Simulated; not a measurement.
**Effect of isotropic strain −1.56 % on BeSe**

The parent structure is BeSe in the zinc blende structure (space group F-43m, No. 216; a = 5.1618 Å).

One thing is altered: every lattice vector is shortened by 1.56 %, atoms relaxed at fixed cell.

Computed with an electronic-structure code, r2SCAN, PAW, cutoff 500 eV, no SOC. Γ-centred 11×11×11 mesh, Fermi–Dirac width 0.05 eV.

```csv
quantity,base,changed,shift
volume per atom,17.19 Å³,16.40 Å³,-0.79 Å³
space group,F-43m (No. 216),F-43m (No. 216),–
energy relative to the base (free energy F),0 meV/atom,+9.8 meV/atom,+9.8 meV/atom
pressure,0.01 GPa,4.13 GPa,+4.12 GPa
band gap,3.12 eV,3.02 eV,-0.10 eV
gap character,"indirect, Γ → X","indirect, Γ → X",–
smallest direct gap,5.04 eV,5.42 eV,+0.38 eV
mean gap deformation potential ΔEg/Δln V,–,+2.2 eV,–
width of the top valence band,3.30 eV,3.53 eV,+0.23 eV
electron mass,"0.84 mₑ along k, 0.27 mₑ across (at X)","0.82 mₑ along k, 0.26 mₑ across (at X)",–
```

Effective masses come from finite differences of ±0.01 Å⁻¹. Along k means along the line from Γ to the band edge. No phonon test of stability was made.
